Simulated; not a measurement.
## Ir, response to strain

Base system: Ir in the fcc (Cu type) structure (space group Fm-3m, No. 225; a = 3.831 Å; relaxed with 0.1 eV smearing). Axes: x, y, z lie along the cube axes.

Strains are applied to the cell and any free atomic positions relax.

All numbers come from PBEsol, no spin-orbit coupling.

Candidates:
(a) tensor shear ε_xy = +0.86 %
(b) tensor shear ε_xy = +1.43 %
(c) tensor shear ε_xy = +2.00 %
(d) tensor shear ε_xy = +1.71 %
(e) tensor shear ε_xy = +1.14 %

Notes on the quantities. energy relative to the base: free energy F.

### Question
Order them by energy relative to the base, lowest first.

### Answer
(a) tensor shear ε_xy = +0.86 % (+3.7 meV/atom), (e) tensor shear ε_xy = +1.14 % (+6.5 meV/atom), (b) tensor shear ε_xy = +1.43 % (+10 meV/atom), (d) tensor shear ε_xy = +1.71 % (+15 meV/atom), (c) tensor shear ε_xy = +2.00 % (+20 meV/atom)

Stability against distortions was not tested. The final runs are not spin-polarised.
